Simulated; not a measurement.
Start of a relaxation of tetragonal MoSi2 (1 1 0) on zinc-blende GaSb (1 1 1) (film strained to the substrate, started from cuts of the bulks and a machine-learned relaxation; slabs Ga4Sb4 and Mo4Si8, which can lie off the formulas), prepared with a machine-learned potential:

```xyz
20
Lattice="4.3930 0.0000 -0.0026 2.1965 3.8044 0.0413 2.1827 1.5309 24.1967" Properties=species:S:1:pos:R:3 pbc="T T T"
Ga     4.0194     0.3184     1.2138
Ga     1.5517     1.7153     4.9386
Ga     3.7597     3.0041     8.5617
Ga     6.1577     3.7517    12.1556
Sb     1.8160     1.5861     2.2589
Sb     3.7484     2.9767     5.8759
Sb     5.9700     4.2427     9.5172
Sb     6.1735     1.1921    13.1786
Mo     4.0775     3.9076    15.9612
Mo     2.9688     1.9289    18.2322
Mo     4.0728     3.7990    20.6573
Mo     2.9733     1.8732    22.8211
Si     4.0796     1.3756    15.9156
Si     6.2962     2.6330    15.6323
Si     5.1756     3.1878    18.2134
Si     7.3746     4.4549    18.2425
Si     6.2702     5.0681    20.5834
Si     6.2653     2.5344    20.5793
Si     5.1647     3.1480    23.0433
Si     7.3714     4.4066    23.1341
```

The numbers are results of PBE (plane waves to 420 eV, PAW), not measurements. No spin–orbit coupling; the runs are not spin-polarised. Its k-point mesh 8×8×1, Fermi–Dirac width 0.05 eV.

Held fixed: cell quantities a, b, gamma; free forces relaxed under 0.04 eV/Å.

### Question
What does it relax into, and how much energy is released?

### Answer
The energy falls by 1.095 eV, and the end has space group P1.

```xyz
20
Lattice="4.3918 -0.0026 0.1021 2.1947 3.8005 0.1987 2.7580 2.1942 24.4806" Properties=species:S:1:pos:R:3 pbc="T T T"
Ga     4.6427     0.2966     1.3256
Ga     2.3690     1.4095     5.1296
Ga     4.4748     2.5355     8.8355
Ga     6.5991     3.6573    12.5180
Sb     2.4242     1.5182     2.4733
Sb     4.5426     2.6397     6.1563
Sb     6.6495     3.7659     9.8472
Sb     6.5727     1.0845    13.4421
Mo     4.3043     4.7764    16.3237
Mo     3.1550     2.7861    18.5011
Mo     4.1988     4.5981    20.8831
Mo     3.0505     2.6081    23.0545
Si     4.2922     2.2507    16.2093
Si     6.5150     3.5001    16.3218
Si     5.3418     4.0571    18.6008
Si     7.5534     5.3138    18.6960
Si     6.3873     5.8657    21.0302
Si     6.4019     3.3234    20.9247
Si     5.2267     3.8815    23.2261
Si     7.4569     5.1262    23.3396
```
